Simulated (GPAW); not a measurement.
Input and output of a self-consistent single point for LuB2Ru3 (P6/mmm, 6 atoms in the cell) (GPAW).

Computed with LDA (Perdew-Wang 92), GPAW PAW datasets LDA (gpaw-data 1.0.1) (plane waves; GPAW 25.7.0).

The change in words: lattice scaled by 0.98. Reference geometry:
```
CELL_PARAMETERS angstrom
      5.43879     0.00000     0.00000
     -2.71940     4.71013     0.00000
      0.00000     0.00000     3.01059
ATOMIC_POSITIONS crystal
  Lu 0.00000 0.00000 0.00000
  B  0.66667 0.33333 0.00000
  B  0.33333 0.66667 0.00000
  Ru 0.50000 0.00000 0.50000
  Ru 0.50000 0.50000 0.50000
  Ru 0.00000 0.50000 0.50000
```

Reference input (self-consistent single point, DFT LDA (Perdew-Wang 92), plane waves, GPAW PAW datasets LDA (gpaw-data 1.0.1)): mode = pw; ecut = 950 eV; xc = LDA; kpts = 6 6 9; mesh shift (steps) = 0 0 0; occupations.name = methfessel-paxton; occupations.width = 0.272 eV; occupations.order = 0; nbands = -10; convergence.density = 1e-05 e/electron; symmetry.symmorphic = false; symmetry.tolerance = 0.0005. This run's input differs from it in these lines:

```diff
@@ -5,5 +5,5 @@
 atoms = Atoms(['Lu', 'B', 'B', 'Ru', 'Ru', 'Ru'],
-              cell=[[5.438790, 0.000000, 0.000000],
-                    [-2.719395, 4.710130, 0.000000],
-                    [0.000000, 0.000000, 3.010590]],
+              cell=[[5.330014, 0.000000, 0.000000],
+                    [-2.665007, 4.615927, 0.000000],
+                    [0.000000, 0.000000, 2.950378]],
               scaled_positions=[[0.000000, 0.000000, 0.000000],
```

Log, with long lists cut:

```
     iter     time        total  log10-change:
                         energy   eigst   dens
iter:   1 --:--:--   -61.112953
iter:   2 --:--:--   -59.376037   -1.08  -1.25
iter:   3 --:--:--   -55.614169   -0.44  -1.30
iter:   4 --:--:--   -55.504453   -1.75  -1.72
iter:   5 --:--:--   -55.487897   -1.88  -1.78
iter:   6 --:--:--   -55.793603   -1.12  -1.86
iter:   7 --:--:--   -55.329258   -2.09  -1.86
iter:   8 --:--:--   -55.313280   -2.51  -2.36
iter:   9 --:--:--   -55.307255c  -3.36  -2.46
iter:  10 --:--:--   -55.290346c  -2.89  -2.54
iter:  11 --:--:--   -55.289828c  -3.34  -3.14
iter:  12 --:--:--   -55.289702c  -4.49  -3.53
iter:  13 --:--:--   -55.289584c  -4.48  -3.63
   [... 6 lines left out ...]
iter:  20 --:--:--   -55.289259c  -6.32  -4.10
iter:  21 --:--:--   -55.289249c  -7.04  -4.48
iter:  22 --:--:--   -55.289243c  -6.81  -4.46
iter:  23 --:--:--   -55.289238c  -7.14  -4.65
iter:  24 --:--:--   -55.289237c  -7.99c -4.84
iter:  25 --:--:--   -55.289241c  -8.23c -4.99
iter:  26 --:--:--   -55.289241c  -9.07c -5.37c
Converged after 26 iterations.

Dipole moment: (0.000000, -0.000000, -0.000000) |e|*Ang

Energy contributions relative to reference atoms: (reference = -766742.632509)

Kinetic:        +26.048600
Potential:      -28.587122
External:        +0.000000
XC:             -51.784611
Entropy (-ST):   -0.129920
Local:           -0.901149
SIC:             +0.000000
--------------------------
Free energy:    -55.354201
Extrapolated:   -55.289241

Showing only first 2 kpts
 Kpt  Band  Eigenvalues  Occupancy
  0    37     11.55250    1.99992
  0    38     12.48050    0.37253
  0    39     12.48056    0.37238
  0    40     12.81095    0.00906

  1    37     12.01660    1.87155
  1    38     12.63520    0.08988
  1    39     12.70153    0.04126
  1    40     12.70155    0.04125

Fermi level: 12.30899

No gap
   [... lines left out ...]
  0 Lu   -0.00000    0.00000    0.00000
  1 B    -0.00000    0.00000    0.00000
  2 B    -0.00000    0.00000    0.00000
  3 Ru   -0.00000    0.00000    0.00000
  4 Ru   -0.00000    0.00000    0.00000
  5 Ru    0.00000   -0.00000    0.00000

Stress tensor:
    -0.044128    -0.000000     0.000000
    -0.000000    -0.044128     0.000000
     0.000000     0.000000    -0.032833
Stress (GPa, Voigt): [-7.0702 -7.0702 -5.2604  0.      0.     -0.    ]
```

The run converged in 26 iterations. GPAW prints stress with tension positive. Against the reference run the free energy drops by 7.0 meV/atom.

At such cutoffs GPAW's stress carries a finite-basis (Pulay) error, which enters relaxed cells too; its log prints stress with tension positive.

The starting cell comes from a database of computed structures (which also holds hypothetical and non-ambient phases and stackings), without a prior relaxation at this level. For this run, on top of that: lattice scaled by 0.98. Spin polarisation is off.

Cost on one core of a shared machine: roughly 6 min.
